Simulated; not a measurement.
Data:

```yaml
crystal:
  lattice:
    - [2.81161, 0.00000, 0.00000]
    - [-1.40581, 2.43493, 0.00000]
    - [0.00000, 0.00000, 12.59443]
  atoms:
    - { symbol: Al, position: [0.66667, 0.33333, 0.25000] }
    - { symbol: Al, position: [0.33333, 0.66667, 0.75000] }
    - { symbol: Cr, position: [0.33333, 0.66667, 0.41558] }
    - { symbol: Cr, position: [0.66667, 0.33333, 0.58442] }
    - { symbol: Cr, position: [0.66667, 0.33333, 0.91558] }
    - { symbol: Cr, position: [0.33333, 0.66667, 0.08442] }
    - { symbol: C, position: [0.00000, 0.00000, 0.50000] }
    - { symbol: C, position: [0.00000, 0.00000, 0.00000] }
```

Calculation: PBEsol, DFPT electron-phonon coupling, linearised Boltzmann equation (plane waves, PAW, scalar-relativistic). Cell: relaxed with this functional, without spin-orbit coupling.

Question: Estimate the phonon-limited resistivity at 300 K, by direction if it differs.

Answer: 11.1 (x), 11.1 (y), 32 (z) μΩ·cm.

Question: How long is the mean free path there?

Answer: 7.4 (x), 7.4 (y), 7.1 (z) nm, weighted by the current that each state carries. Wires not much wider than this gain resistivity from their walls.

A metal at this level (no band gap). Only scattering by harmonic phonons is included (no impurities, grain boundaries, electron-electron scattering or thermal expansion). Spin-orbit coupling is left out. Halving the electron mesh (36x36x8) moves the resistivity by up to 5 % at 300 K, the mean free path by up to 3 %. Smearing 0.20 eV; phonons on a 6x6x1 q mesh, which this run doesn't test.

Cr2AlC (P6_3/mmc) is a known MAX phase; the cell here is computed, not measured. Treated as nonmagnetic (a ferromagnetic start lost its moment, other orders weren't tried): Cr2AlC (P6_3/mmc).
